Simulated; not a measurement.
Start of a relaxation of BP-ML on BP-ML (BP-ML is planar boron phosphide; BP-ML a predicted or substrate-bound sheet, here free):

```yaml
crystal:
  lattice:
    - [3.20577, 0.00000, 0.00000]
    - [-1.60289, 2.77628, 0.00000]
    - [0.00000, 0.00000, 21.35000]
  atoms:
    - { symbol: B, position: [0.33333, 0.66667, 0.42155] }
    - { symbol: P, position: [0.66667, 0.33333, 0.42155] }
    - { symbol: B, position: [0.00000, 0.00000, 0.57845] }
    - { symbol: P, position: [0.66667, 0.33333, 0.57845] }
```

Level of theory: PBE+D3(BJ) (plane waves to 420 eV, PAW). Scalar-relativistic, without spin–orbit coupling. Its k-point mesh 12×12×1, Fermi–Dirac width 0.01 eV. A dipole correction is on.

Held fixed: the whole cell; free forces relaxed under 0.012 eV/Å.

**Question.** What does it relax into, and how much energy is released?

**Answer.** The energy falls by 0.044 eV, and the end has space group P-3m1, which the start had and the run cannot lower; the largest move of an atom within the cell is 0.223 Å (B3).

```yaml
crystal:
  lattice:
    - [3.20577, 0.00000, 0.00000]
    - [-1.60289, 2.77628, 0.00000]
    - [0.00000, 0.00000, 21.35000]
  atoms:
    - { symbol: B, position: [0.33333, 0.66667, 0.41118] }
    - { symbol: P, position: [0.66667, 0.33333, 0.41154] }
    - { symbol: B, position: [0.00000, 0.00000, 0.58890] }
    - { symbol: P, position: [0.66667, 0.33333, 0.58838] }
```
